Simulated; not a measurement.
# A computed series for HfO2: pressure series

Base system: HfO2 (space group P4_2/nmc, No. 137).

```
CELL_PARAMETERS angstrom
      3.60482     0.00000     0.00000
      0.00000     3.60482     0.00000
      0.00000     0.00000     5.26502
ATOMIC_POSITIONS crystal
  Hf 0.00000 0.00000 0.00000
  Hf 0.50000 0.50000 0.50000
  O  0.00000 0.50000 0.19324
  O  0.00000 0.50000 0.69324
  O  0.50000 0.00000 0.30676
  O  0.50000 0.00000 0.80676
```

Cell and atoms are relaxed at each pressure.

Levels (PAW, earlier PAW set): PBE (420 eV, no spin-orbit coupling); PBEsol (420 eV, no SOC).

The base cell above is that of PBE; each level relaxes its own structures.

| case | shortest interatomic distance, PBE | shortest interatomic distance, PBEsol |
|---|---|---|
| pressure −2 GPa | 2.070 Å | 2.062 Å |
| pressure −1 GPa | 2.070 Å | 2.062 Å |
| pressure 3 GPa | 2.069 Å | 2.061 Å |
| pressure 7 GPa | 2.067 Å | 2.059 Å |
| pressure 15 GPa | 2.064 Å | 2.056 Å |
| pressure 30 GPa | 2.061 Å | 2.054 Å |
| pressure 50 GPa | 2.069 Å | 2.078 Å |
| pressure 75 GPa | 2.065 Å | 2.050 Å |
| pressure 100 GPa | 2.035 Å | 2.022 Å |

The two levels differ by at most about 0.015 Å. They disagree on the order of pressure 50 GPa and pressure −2 GPa and of 3 more pairs.

Load acts through the strain it causes; cell and atoms are relaxed under it. No phonon test of stability was made. No other phases were tried under pressure. Along this pressure series the tetragonal distortion shrinks and is gone by 75 GPa at both levels; the cells at 75 and 100 GPa are cubic fluorite (Fm-3m). This is not the structure that HfO2 has at room temperature and ambient pressure.
